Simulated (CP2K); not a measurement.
# How a calculation on K2ReBr6 (Fm-3m, 9 atoms in the cell) responds to its settings

```xyz
9
Lattice="7.3857 0.0000 0.0000 3.6929 6.3962 0.0000 3.6929 2.1321 6.0304" Properties=species:S:1:pos:R:3 pbc="T T T"
Re     0.0000     0.0000     0.0000
Br     7.3857     2.0383     1.4413
Br     5.4581     5.3771     1.4413
Br     7.3857     6.4900     4.5892
Br     9.3134     3.1512     4.5892
Br     5.4581     3.1512     4.5892
Br     9.3134     5.3771     1.4413
K      3.6929     2.1321     1.5076
K     11.0786     6.3962     4.5228
```

Base run A: PBEsol, GPW, DZVP-MOLOPT-SR-GTH basis, GTH-PBE potentials (GTH_POTENTIALS) run with CP2K, self-consistent single point.

Its settings: CUTOFF = 500 Ry; REL_CUTOFF = 50 Ry; SMEAR/METHOD = MARZARI_VANDERBILT; SIGMA = 0.1 eV; KPOINTS/SCHEME = MONKHORST-PACK 3 3 3; XC_FUNCTIONAL = PBE:PBESOL; Re/BASIS_SET = DZVP-MOLOPT-SR-GTH; Re/POTENTIAL = GTH-PBE-q15; Br/BASIS_SET = DZVP-MOLOPT-SR-GTH; Br/POTENTIAL = GTH-PBE-q7; K/BASIS_SET = DZVP-MOLOPT-SR-GTH; K/POTENTIAL = GTH-PBE-q9; METHOD = GPW; EPS_DEFAULT = 1e-10; NGRIDS = 5; SCF_GUESS = ATOMIC; EPS_SCF = 1e-06; MAX_SCF = 100; ADDED_MOS = 13; MIXING/METHOD = BROYDEN_MIXING.

The starting cell comes from a database of published, mostly measured structures (it also holds non-ambient and calculated ones), without a prior relaxation at this level. Spin polarisation is off; with an odd number of electrons in the cell that forces a metal, and a magnetic state may lie lower. Values carry the incompleteness of an atom-centred basis. Except in run B, the potentials were made for another functional (PBE) than the one used.

```tsv
run	change	pressure (GPa)	largest force (eV/Å)
A	base	-0.87	0.075
B	XC_FUNCTIONAL: PBE:PBESOL → PADE; Re/POTENTIAL: GTH-PBE-q15 → GTH-PADE-q15; Br/POTENTIAL: GTH-PBE-q7 → GTH-PADE-q7; K/POTENTIAL: GTH-PBE-q9 → GTH-PADE-q9 [LDA (Pade form)]	-2.50	0.032
C	CUTOFF: 500 Ry → 800 Ry; XC_FUNCTIONAL: PBE:PBESOL → MGGA_X_R2SCAN + MGGA_C_R2SCAN [r2SCAN]	-0.27	0.177
D	XC_FUNCTIONAL: PBE:PBESOL → GGA_X_WC + GGA_C_PBE [Wu-Cohen GGA]	-0.64	0.108
E	XC_FUNCTIONAL: PBE:PBESOL → GGA_X_RPW86 + PW92; NON_LOCAL/TYPE: unset → LMKLL; NON_LOCAL/CUTOFF: unset → 100 Ry [vdW-DF2]	2.35	0.991
F	XC_FUNCTIONAL: PBE:PBESOL → GGA_X_LV_RPW86 + PW92; NON_LOCAL/TYPE: unset → DRSLL; NON_LOCAL/CUTOFF: unset → 100 Ry [vdW-DF-cx]	-0.43	0.244
```

Run F against A: The pressure goes from -0.87 to -0.43 GPa and the largest force goes from 0.075 to 0.244 eV/Å.

Run B against A: The pressure goes from -0.87 to -2.50 GPa and the largest force goes from 0.075 to 0.032 eV/Å.

Left out of this page: 3 runs of the series held back from this collection.
